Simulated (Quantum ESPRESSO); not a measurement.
Short convergence ladders for Ge (Imma, 2 atoms in the cell)

```yaml
crystal:
  lattice:
    - [2.50838, 2.66412, 1.44413]
    - [-2.50838, 2.66412, 1.44413]
    - [-2.50838, -2.66412, 1.44413]
  atoms:
    - { symbol: Ge, position: [0.95325, 0.75000, 0.20325] }
    - { symbol: Ge, position: [0.06406, 0.25000, 0.81406] }
```

Base method: PBE, PSlibrary PAW (PBE) pseudopotentials (plane waves; Quantum ESPRESSO 7.5).

Base settings: ecutwfc = 30 Ry; ecutrho = 180 Ry; occupations = smearing; smearing = fd; degauss = 0.0073499 Ry; potentials = {Ge: Ge.pbe-n-kjpaw_psl.1.0.0.UPF}; K_POINTS = automatic 6 6 6 0 0 0; conv_thr = 1e-09 Ry.

The count of work is k-points × plane waves × bands × iterations; it is no time. Core times come from one kind of shared machine, to one figure; runs under 30 s give none.

**The cutoff for other potential files**

Level: DFT, PBE, plane waves, SSSP 1.1.2 precision (PBE) pseudopotentials.

In this ladder: pseudopotentials = {Ge: ge_pbe_v1.4.uspp.F.UPF}. Moved along: ecutrho.

The second cell is the first with its lattice scaled by 0.98.

The mesh stays at the base's, so the ladder's end is converged at best in this setting alone.

Only quantities that move along the ladder and can be compared are tabulated.

| ecutwfc | free energy less the last step's (meV/atom) | energy of the compressed cell less the first (meV/atom) | pressure (GPa) | count of work / last | core time / last (rough) |
|---|---|---|---|---|---|
| 29 Ry | 354.64 | 22.95 | -23.71 | 0.11 | – |
| 36 Ry | 20.80 | 20.83 | -0.19 | 0.15 | – |
| 46 Ry | 13.72 | 20.82 | 0.44 | 0.21 | – |
| 55 Ry | 10.36 | 20.81 | 0.63 | 0.28 | – |
| 65 Ry | 9.77 | 20.81 | 0.57 | 0.36 | 0.4 |
| 78 Ry | 8.86 | 20.82 | 0.63 | 0.47 | 0.6 |
| 98 Ry | 4.01 | 20.83 | 0.42 | 0.66 | 0.7 |
| 130 Ry | 0.00 | 20.82 | 0.56 | 1.0 | 1 |

Coarsest ecutwfc that holds the pressure within 0.5 GPa of the last step, with all finer ones: 46 Ry, at 0.21 of the last step's count of work; the step before is off by 0.75 GPa.

Coarsest ecutwfc that holds the free energy within 5 meV/atom: not settled: the last two steps still differ by 4.0 meV/atom, over half the tolerance, so the ladder does not show it.

Coarsest ecutwfc that holds the energy of the compressed cell less the first within 0.5 meV/atom of the last step, with all finer ones: 36 Ry, at 0.15 of the last step's count of work; the step before is off by 2.1 meV/atom.

Two neighbours can agree and both be off: 55 Ry and 65 Ry differ by 0.59 meV/atom in the free energy, yet lie about 9.8 meV/atom from the last step.

At the lowest cutoff the pressure lies 24.3 GPa under the last step's, the usual sign of Pulay stress in an incomplete plane-wave basis.

**The density cutoff**

The mesh stays at the base's, so the ladder's end is converged at best in this setting alone.

Only quantities that move along the ladder and can be compared are tabulated.

```csv
ecutrho,free energy less the last step's (meV/atom)
60 Ry,5.16
90 Ry,-0.85
120 Ry,-0.69
150 Ry,-0.19
180 Ry,-0.05
240 Ry,0.02
300 Ry,0.01
360 Ry,0.00
480 Ry,0.00
```

Coarsest ecutrho that holds the free energy within 0.5 meV/atom of the last step, with all finer ones: 150 Ry; the step before is off by 0.69 meV/atom.

On the base run: the starting cell comes from a database of computed structures (which also holds hypothetical and non-ambient phases and stackings), without a prior relaxation at this level. Its lattice was rescaled by up to half a per cent. One atom was moved a little off its site on purpose. Without a gap this mesh is coarse (it stands for a supercell whose shortest vector is 17 Å).
